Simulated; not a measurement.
## Rh: point defects

Take an 8-atom supercell of Rh in the fcc (Cu type) structure (space group Fm-3m, No. 225; a = 3.8301 Å) at its relaxed geometry as the base.

One neutral defect a cell, atoms relaxed at fixed cell.

Level of theory: PBE (PAW; 420 eV plane waves; without spin-orbit coupling).

```json
[
 {"case": "perfect supercell", "largest displacement of a host atom from its site in the perfect cell": "–", "pressure": "0.1 GPa"},
 {"case": "Rh interstitial (started 1.63 Å from the nearest host atom)", "largest displacement of a host atom from its site in the perfect cell": "(withheld)", "pressure": "(withheld)"},
 {"case": "Li interstitial (started 1.92 Å from the nearest host atom), symmetric start", "largest displacement of a host atom from its site in the perfect cell": "0.12 Å", "pressure": "25.6 GPa"},
 {"case": "Ge on a Rh site", "largest displacement of a host atom from its site in the perfect cell": "0.00 Å", "pressure": "(withheld)"},
 {"case": "Rh interstitial (started 1.92 Å from the nearest host atom), symmetric start", "largest displacement of a host atom from its site in the perfect cell": "0.24 Å", "pressure": "87.8 GPa"},
 {"case": "Rh vacancy, symmetric start", "largest displacement of a host atom from its site in the perfect cell": "0.00 Å", "pressure": "-8.7 GPa"}
]
```

Question: What belongs in the blanks?

Answer: 
- Rh interstitial (started 1.63 Å from the nearest host atom), largest displacement of a host atom from its site in the perfect cell: 0.48 Å
- Rh interstitial (started 1.63 Å from the nearest host atom), pressure: 87.9 GPa
- Ge on a Rh site, pressure: 0.8 GPa

In so small a cell the defect repeats every few ångströms: this is an ordered compound, not a dilute defect. Defects with a symmetric start kept the site's symmetry and may sit on a saddle; the others started slightly shaken. All final runs are without spin polarisation. An odd electron count without spin: LiRh8 and Rh7Ge. Rh lies near a magnetic instability that expansion can trigger; it was not tested.
